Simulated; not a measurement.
zinc blende AlN, (110) cell, strained to SiC -3.0% (AlN held in this type, which need not be the stable form; held in plane at the lattice of SiC strained by -3 %): strain -3.51 and -3.51 % in plane, +2.01 % along the normal after relaxing.

```xyz
4
Lattice="3.0041 0.0000 0.0000 0.0000 4.2484 0.0000 0.0000 0.0000 3.1760" Properties=species:S:1:pos:R:3 pbc="T T T"
Al     0.0000    -0.0196     0.0000
N      1.5021     1.0817     0.0000
Al     1.5021     2.1046     1.5880
N      0.0000     3.2059     1.5880
```

Methods: PBE (plane waves to 420 eV, PAW); r2SCAN (plane waves to 500 eV, PAW); HSE06 (plane waves to 420 eV, PAW). Geometries and values that name no level are of the first. No spin–orbit coupling; PBE gaps are too small against experiment. Its k-point mesh 10×7×10, Fermi–Dirac width 0.01 eV. HSE06 ran on meshes of its own (7×5×6); its edges and gaps are taken over the mesh and over extra points off it, mostly where PBE has its edges.

All levels ran on one geometry.

```csv
level,mesh,gap (eV),valence edge over the mean potential (eV),conduction edge (eV)
PBE,10×7×10,2.95,4.03,6.98
r2SCAN,10×7×10,3.56,3.77,7.34
HSE06,7×5×6,…,…,…
```

### Question
Fill in the missing entries.

### Answer

- HSE06, gap (eV): 4.19
- HSE06, valence edge over the mean potential (eV): 3.08
- HSE06, conduction edge (eV): 7.27
